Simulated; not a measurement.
Seebeck coefficient (μV/K, mean over directions) of p-type RbCl (Fm-3m) against carrier density, PBEsol, rigid bands run with an electronic-structure code. Computed gap 4.90 eV; densities at which minority carriers matter at this gap, or further valleys turn the trend, are left out. Conductivity mass 3.3 mₑ (harmonic mean over directions), N_v = 7.4e20 cm⁻³ at 300 K.

```
hole density  300 K  500 K
------------  -----  -----
1e16 cm⁻³      1191   1264
1e17 cm⁻³       993   1066
1e18 cm⁻³         …    867
3e18 cm⁻³         …    773
1e19 cm⁻³       596    669
3e19 cm⁻³         …    574
1e20 cm⁻³       399    471
3e20 cm⁻³       308    377
1e21 cm⁻³       215    277
```

**Question.** Complete the blanks.

**Answer.** 
- 1e18 cm⁻³, 300 K: 794
- 3e18 cm⁻³, 300 K: 700
- 3e19 cm⁻³, 300 K: 502

Rigid bands with a gap fixed in temperature, one relaxation time for all states, no polarons or phonon drag, and whether or not such doping can be reached. Spin-orbit coupling is left out; where it splits the top of the valence band, N_v and the p-type Seebeck coefficient come out somewhat high without it.
